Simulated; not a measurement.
This concerns the formation energy of InP (NiAs type, P6₃/mmc) from the elements. Reaction: P (black phosphorus) + In (I4/mmm) → InP (NiAs type). The sign is products less reactants. The value is per atom of the solid.

InP (NiAs type, P6₃/mmc), 4 atoms in the cell; this is a structure built by hand that this text hasn't matched to a measured one, k-point mesh 12×12×6 on the run's own vectors.
```
CELL_PARAMETERS angstrom
      3.82754     0.00000     0.00000
     -1.91377     3.31475     0.00000
      0.00000     0.00000     6.54597
ATOMIC_POSITIONS crystal
  In 0.00000 0.00000 0.00000
  In 0.00000 0.00000 0.50000
  P  0.33333 0.66667 0.25000
  P  0.66667 0.33333 0.75000
```

P (black phosphorus, Cmce), 4 atoms in the cell, k-point mesh 10×8×10 on the run's own vectors. Conventional cell: a = 3.3227 Å, b = 10.1944 Å, c = 4.1607 Å, α = β = γ = 90.00°.

In (I4/mmm), 1 atom in the cell, k-point mesh 24×24×24 on the run's own vectors. Conventional cell: a = b = 3.3743 Å, c = 4.5822 Å, α = β = γ = 90.00°. This cell is fcc squashed along c, whereas real indium, of the same space group, is fcc stretched along c; the stretched form wasn't run here.

Computed with an electronic-structure code (plane waves, PAW), the program's default PAW set, cutoff 420 eV, 500 eV for r2SCAN. The structures are at rest with PBE+D3(BJ); other levels are single points on them. Neutral cells; Fermi-Dirac smearing of at most 0.10 eV in the solids, energies taken to zero width. The lattices are those relaxed with PBE+D3(BJ), so at other levels the solids can be strained, which adds to the spread. A dispersion term (D3(BJ), or D4 for r2SCAN) was computed beside these levels and is taken off wherever the name lacks it. Nuclei at rest; no vibrational terms. The runs are scalar-relativistic, without spin-orbit coupling.

### Question
Predict the value from PBE.

### Answer
0.05 eV/atom, for P (black phosphorus) + In (I4/mmm) → InP (NiAs type).

### Question
How does the value move with the functional?

### Answer
```tsv
Functional	value (eV/atom)	less PBE
r2SCAN	-0.06	-0.11
r2SCAN+D4	-0.06	-0.11
```

The levels shown span 0.11 eV/atom, from r2SCAN (-0.06) to PBE (0.05). They disagree on the sign.

The program is a code for electronic structure.
